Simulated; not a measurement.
Start from Zn in the hcp (Mg type) structure (space group P6_3/mmc, No. 194; a = 2.6129 Å, c = 4.7815 Å; relaxed with 0.1 eV smearing). Axes: x lies along a and z along c of the hexagonal cell.

All numbers come from PBEsol (plane waves to 420 eV, PAW, spin-orbit coupling left out).

Modification: the cell is stretched by 1.00 % along x with no lateral relaxation, atoms kept at their fractional positions (the forces left on them are about 0.002 eV/Å).

Q: Predict the stress tensor and what it implies for the stiffness.

A: Stress of the strained cell less that of the base (GPa, compression positive):
```
   -2.0     0.0     0.0
    0.0    -0.5     0.0
    0.0     0.0    -0.5
```

Then −Δσ_ii/ε with ε = 0.0100 gives clamped-ion elastic constants: C11 ≈ 199 GPa, C12 ≈ 46 GPa and C13 ≈ 53 GPa.

Whether these cells are dynamically stable was not tested.

The program is a code for electronic structure.
